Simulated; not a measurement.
Start of a relaxation of Zn(O,Se) alloy cell Zn16O15Se (wurtzite start), prepared with a machine-learned potential:

```yaml
crystal:
  lattice:
    - [6.67357, 0.00000, 0.00000]
    - [-3.33678, 5.77948, 0.00000]
    - [0.00000, 0.00000, 10.77214]
  atoms:
    - { symbol: Zn, position: [0.16667, 0.33333, 0.99554] }
    - { symbol: Zn, position: [0.16667, 0.33333, 0.46265] }
    - { symbol: Zn, position: [0.15963, 0.82982, 0.00505] }
    - { symbol: Zn, position: [0.17001, 0.83501, 0.49778] }
    - { symbol: Zn, position: [0.67018, 0.34037, 0.00505] }
    - { symbol: Zn, position: [0.66499, 0.32998, 0.49778] }
    - { symbol: Zn, position: [0.67018, 0.82982, 0.00505] }
    - { symbol: Zn, position: [0.66499, 0.83501, 0.49778] }
    - { symbol: Zn, position: [0.33457, 0.16543, 0.24257] }
    - { symbol: Zn, position: [0.35531, 0.14469, 0.76462] }
    - { symbol: Zn, position: [0.33457, 0.66914, 0.24257] }
    - { symbol: Zn, position: [0.35531, 0.71062, 0.76462] }
    - { symbol: Zn, position: [0.83086, 0.16543, 0.24257] }
    - { symbol: Zn, position: [0.78938, 0.14469, 0.76462] }
    - { symbol: Zn, position: [0.83333, 0.66667, 0.25472] }
    - { symbol: Zn, position: [0.83333, 0.66667, 0.74643] }
    - { symbol: O, position: [0.16667, 0.33333, 0.18642] }
    - { symbol: Se, position: [0.16667, 0.33333, 0.68428] }
    - { symbol: O, position: [0.16198, 0.83099, 0.18992] }
    - { symbol: O, position: [0.16487, 0.83243, 0.68741] }
    - { symbol: O, position: [0.66901, 0.33802, 0.18992] }
    - { symbol: O, position: [0.66757, 0.33513, 0.68741] }
    - { symbol: O, position: [0.66901, 0.83099, 0.18992] }
    - { symbol: O, position: [0.66757, 0.83243, 0.68741] }
    - { symbol: O, position: [0.33902, 0.16098, 0.42781] }
    - { symbol: O, position: [0.33716, 0.16285, 0.95110] }
    - { symbol: O, position: [0.33902, 0.67804, 0.42781] }
    - { symbol: O, position: [0.33716, 0.67431, 0.95110] }
    - { symbol: O, position: [0.82196, 0.16098, 0.42781] }
    - { symbol: O, position: [0.82569, 0.16285, 0.95110] }
    - { symbol: O, position: [0.83333, 0.66667, 0.44198] }
    - { symbol: O, position: [0.83333, 0.66667, 0.93718] }
```

Method: PBE (plane waves to 420 eV, PAW). No spin–orbit coupling. Its k-point mesh 4×4×2, Fermi–Dirac width 0.01 eV.

Held fixed: nothing of the cell; free forces relaxed under 0.03 eV/Å.

Q: What does it relax into, and how much energy is released?

A: The energy falls by 0.056 eV, and the end has space group P3m1, which the start had and the run cannot lower.

```yaml
crystal:
  lattice:
    - [6.65103, 0.00000, 0.00000]
    - [-3.32551, 5.75996, 0.00000]
    - [0.00000, 0.00000, 10.75181]
  atoms:
    - { symbol: Zn, position: [0.16667, 0.33333, 0.99866] }
    - { symbol: Zn, position: [0.16667, 0.33333, 0.45897] }
    - { symbol: Zn, position: [0.15911, 0.82956, 0.00404] }
    - { symbol: Zn, position: [0.17062, 0.83531, 0.49967] }
    - { symbol: Zn, position: [0.67044, 0.34089, 0.00404] }
    - { symbol: Zn, position: [0.66469, 0.32938, 0.49967] }
    - { symbol: Zn, position: [0.67044, 0.82956, 0.00404] }
    - { symbol: Zn, position: [0.66469, 0.83531, 0.49967] }
    - { symbol: Zn, position: [0.33612, 0.16388, 0.24250] }
    - { symbol: Zn, position: [0.35147, 0.14853, 0.76369] }
    - { symbol: Zn, position: [0.33612, 0.67224, 0.24250] }
    - { symbol: Zn, position: [0.35147, 0.70295, 0.76369] }
    - { symbol: Zn, position: [0.82776, 0.16388, 0.24250] }
    - { symbol: Zn, position: [0.79705, 0.14853, 0.76369] }
    - { symbol: Zn, position: [0.83333, 0.66667, 0.25656] }
    - { symbol: Zn, position: [0.83333, 0.66667, 0.74654] }
    - { symbol: O, position: [0.16667, 0.33333, 0.18879] }
    - { symbol: Se, position: [0.16667, 0.33333, 0.67906] }
    - { symbol: O, position: [0.16047, 0.83024, 0.18936] }
    - { symbol: O, position: [0.16754, 0.83377, 0.68936] }
    - { symbol: O, position: [0.66976, 0.33953, 0.18936] }
    - { symbol: O, position: [0.66623, 0.33246, 0.68936] }
    - { symbol: O, position: [0.66976, 0.83024, 0.18936] }
    - { symbol: O, position: [0.66623, 0.83377, 0.68936] }
    - { symbol: O, position: [0.33840, 0.16160, 0.42859] }
    - { symbol: O, position: [0.33641, 0.16359, 0.94900] }
    - { symbol: O, position: [0.33840, 0.67681, 0.42859] }
    - { symbol: O, position: [0.33641, 0.67281, 0.94900] }
    - { symbol: O, position: [0.82319, 0.16160, 0.42859] }
    - { symbol: O, position: [0.82719, 0.16359, 0.94900] }
    - { symbol: O, position: [0.83333, 0.66667, 0.44403] }
    - { symbol: O, position: [0.83333, 0.66667, 0.93673] }
```
